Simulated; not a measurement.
Consider AlP in the zinc blende structure (space group F-43m, No. 216; a = 5.4786 Å). Axes: x, y, z lie along the cube axes.

Calculations: Kohn–Sham DFT with the r2SCAN functional, run with PAW and 500 eV plane waves, scalar-relativistic without spin-orbit coupling.

Strains are applied to the cell and any free atomic positions relax; under biaxial strain the out-of-plane vector relaxes too.

One change was made to it. Results:

| quantity | base | after |
|---|---|---|
| valence-band top at Γ (three highest levels, from the VBM) | 0.00, 0.00, 0.00 eV | 0.00, -0.03, -0.03 eV |
| pressure (mean of the normal stresses, compression positive) | 0.00 GPa | 0.57 GPa |
| energy relative to the base (free energy F) | 0 meV/atom | +0.3 meV/atom |

What was done to the base?
(A) uniaxial strain ε_xx = −0.62 %
(B) biaxial strain +3.10 %, plane normal [001], relaxed out of plane
(C) biaxial strain −0.70 %, plane normal [110], relaxed out of plane

A, uniaxial strain ε_xx = −0.62 %. For comparison, the valence-band top at Γ in the other runs: biaxial strain +3.10 %, plane normal [001], relaxed out of plane gives 0.00, -0.28, -0.28 eV; biaxial strain −0.70 %, plane normal [110], relaxed out of plane gives 0.00, -0.02, -0.10 eV.

The levels and masses belong to the bands next to the band gap. No phonon test of stability was made.
